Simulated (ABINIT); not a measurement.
## Several settings converged on TiAl (P4/mmm, 2 atoms in the cell)

```xyz
2
Lattice="2.8441 0.0000 0.0000 0.0000 2.8441 0.0000 0.0000 0.0000 4.0903" Properties=species:S:1:pos:R:3 pbc="T T T"
Ti     0.0000     0.0000     0.0000
Al     1.4221     1.4221     2.0452
```

Base method: PBE, norm-conserving pseudopotentials (PseudoDojo nc-sr-05 PBE standard) (plane waves; ABINIT).

Base settings: pseudos = [Ti.upf, Al.upf]; ecut = 42 Ha; occopt = 7; tsmear = 0.00367493 Ha; ngkpt = 5 5 4; nshiftk = 1; shiftk = 0 0 0; potentials = PseudoDojo nc-sr-05 PBE standard; nband = 13; kptopt = 1.

**Zone-centre phonons against the cutoff**

In this ladder: toldfe = default; prtwf = default; prtden = default; istwfk = *1; tolvrs1 = 1e-16; ndtset = 2; prtwf1 = 1; getwfk2 = 1; kptopt2 = 2.

The mesh stays at the base's, so the ladder's end is converged at best in this setting alone.

Frequencies are those of the unrelaxed cell, without the LO-TO term of polar crystals.

Only quantities that move along the ladder and can be compared are tabulated.

| ecut | highest zone-centre frequency (cm⁻¹) |
|---|---|
| 21 Ha | 281.6 |
| 25 Ha | 282.0 |
| 29 Ha | 285.8 |
| 36 Ha | 287.1 |
| 42 Ha | 286.9 |
| 50 Ha | 286.9 |
| 63 Ha | 286.9 |

Coarsest ecut that holds the highest zone-centre frequency within 1 cm⁻¹ of the last step, with all finer ones: 36 Ha; the step before is off by 1.1 cm⁻¹.

Two neighbours can agree and both be off: 21 Ha and 25 Ha differ by 0.4 cm⁻¹ in the highest zone-centre frequency, yet lie about 4.8 cm⁻¹ from the last step.

**Zone-centre phonons against the mesh**

In this ladder: toldfe = default; prtwf = default; prtden = default; istwfk = *1; tolvrs1 = 1e-16; ndtset = 2; prtwf1 = 1; getwfk2 = 1; kptopt2 = 2.

Frequencies are those of the unrelaxed cell, without the LO-TO term of polar crystals.

Only quantities that move along the ladder and can be compared are tabulated.

| ngkpt | highest zone-centre frequency (cm⁻¹) |
|---|---|
| 3 3 2 | 262.8 |
| 4 4 3 | 297.8 |
| 6 6 4 | 293.5 |
| 7 7 5 | 302.3 |
| 11 11 8 | 295.6 |

Coarsest ngkpt that holds the highest zone-centre frequency within 10 cm⁻¹: not settled: the last two steps still differ by 6.6 cm⁻¹, over half the tolerance, so the ladder does not show it.

**The force threshold of a relaxation**

On TiAl (P4mm, 2 atoms in the cell): one atom moved by 0.15 angstrom.

In this ladder: toldfe = default; tolvrs = 1e-11; ionmov = 2; ntime = 40.

The mesh stays at the base's, so the ladder's end is converged at best in this setting alone.

Only quantities that move along the ladder and can be compared are tabulated.

| tolmxf | free energy less the last step's (meV/atom) | largest force left (eV/Å) | relaxation steps |
|---|---|---|---|
| 0.00389 Ha/bohr | 0.22 | 0.0677 | 3 |
| 0.00194 Ha/bohr | 0.22 | 0.0677 | 3 |
| 0.000972 Ha/bohr | 0.00 | 0.0051 | 4 |
| 0.000583 Ha/bohr | 0.00 | 0.0051 | 4 |
| 0.000389 Ha/bohr | 0.00 | 0.0051 | 4 |
| 9.72e-05 Ha/bohr | 0.00 | 0.0000 | 5 |
| 1.94e-05 Ha/bohr | 0.00 | 0.0000 | 5 |

Coarsest tolmxf that holds the free energy within 0.2 meV/atom of the last step, with all finer ones: 0.000972 Ha/bohr; the step before is off by 0.22 meV/atom.

Coarsest tolmxf that holds the largest force left within 0.02 eV/Å of the last step, with all finer ones: 0.000972 Ha/bohr; the step before is off by 0.068 eV/Å.

Two neighbours can agree and both be off: 0.00389 Ha/bohr and 0.00194 Ha/bohr differ by 0.00 meV/atom in the free energy, yet lie about 0.22 meV/atom from the last step.

On the base run: the starting cell has typed, rounded lattice constants, without a prior relaxation at this level. Its lattice was rescaled by up to half a per cent. Spin polarisation is off. Without a gap this mesh is coarse (it stands for a supercell whose shortest vector is 14 Å).
